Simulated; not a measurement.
Model: C(100) 2x1 dimer surface, 2 rows of 3 dimers, 6 layers, bottom layer H-capped and fixed; cell 10.1 x 7.5 Å; about 4 Å thick over the host's atoms, 24 atoms held. Method: PBE-D3(BJ) (plane waves to 420 eV, PAW). Sampling: 1x2x1 k points. The slab states were run without spin polarisation. No Hubbard U. Results hold for this slab, coverage and mesh. Energies are static: no zero-point or thermal part.

Step: the adsorbed fragment of DMZ loses a further alkyl to the nearest free site, starting from the product of an earlier step (DMZ dissociates at its Zn-C bond, Zn on C and C on C (intradimer)). Start, atoms near the reaction:

```
atom     x (Å)  y (Å)   z (Å)
------  ------  -----  ------
C(0)     1.196  0.630   6.275
C(1)     2.586  0.629   6.273
C(2)     0.713  1.887   5.580
C(3)     3.066  1.886   5.573
C(4)     1.889  1.887   4.562
C(5)     4.403  1.886   4.705
C(14)    1.202  3.144   6.267
C(15)    2.595  3.144   6.278
C(16)    0.713  4.401   5.580
C(17)    3.066  4.402   5.573
C(18)    1.889  4.401   4.562
C(19)    4.403  4.402   4.705
C(20)    1.888  3.144   3.761
C(21)    4.400  3.144   3.720
C(28)    1.196  5.658   6.275
C(29)    2.586  5.658   6.273
C(44)    5.739  1.907   5.570
C(56)    6.060  3.144   6.425
C(58)    5.739  4.381   5.570
Zn(a0)   5.123  3.140   8.150
C(a1)   -1.704  3.144   7.822
H(a2)   -2.010  2.251   8.382
H(a3)   -0.605  3.142   7.771
H(a4)   -2.007  4.039   8.381
C(a5)    4.167  3.130   9.818
H(a6)    4.856  3.134  10.674
H(a7)    3.519  4.014   9.886
H(a8)    3.534  2.235   9.883
```

An image on its path:

```
atom     x (Å)  y (Å)  z (Å)
------  ------  -----  -----
C(0)     1.188  0.631  6.262
C(1)     2.579  0.631  6.270
C(2)     0.709  1.891  5.566
C(3)     3.056  1.885  5.563
C(4)     1.879  1.887  4.557
C(5)     4.399  1.885  4.695
C(14)    1.164  3.144  6.292
C(15)    2.566  3.144  6.243
C(16)    0.709  4.397  5.566
C(17)    3.056  4.402  5.563
C(18)    1.879  4.401  4.557
C(19)    4.399  4.402  4.695
C(20)    1.883  3.144  3.757
C(21)    4.397  3.144  3.714
C(28)    1.188  5.657  6.262
C(29)    2.579  5.657  6.270
C(44)    5.739  1.902  5.551
C(56)    6.070  3.144  6.394
C(58)    5.739  4.386  5.551
Zn(a0)   4.740  3.143  7.791
C(a1)   -1.761  3.144  7.840
H(a2)   -2.091  2.252  8.387
H(a3)   -0.660  3.144  7.810
H(a4)   -2.091  4.036  8.387
C(a5)    3.044  3.142  8.711
H(a6)    3.483  3.138  9.711
H(a7)    2.440  4.042  8.560
H(a8)    2.437  2.245  8.556
```

### Question
Which atoms feel the largest forces, and does the image come before the top or after it?

### Answer
```tsv
atom	Fx	Fy	Fz (eV/Å)
H(a6)	-0.25	0.00	0.74
C(a5)	0.23	0.00	0.62
H(a8)	0.17	0.03	0.12
```
The image lies before the top, +0.67 eV over the start.

Here DMZ is dimethylzinc.
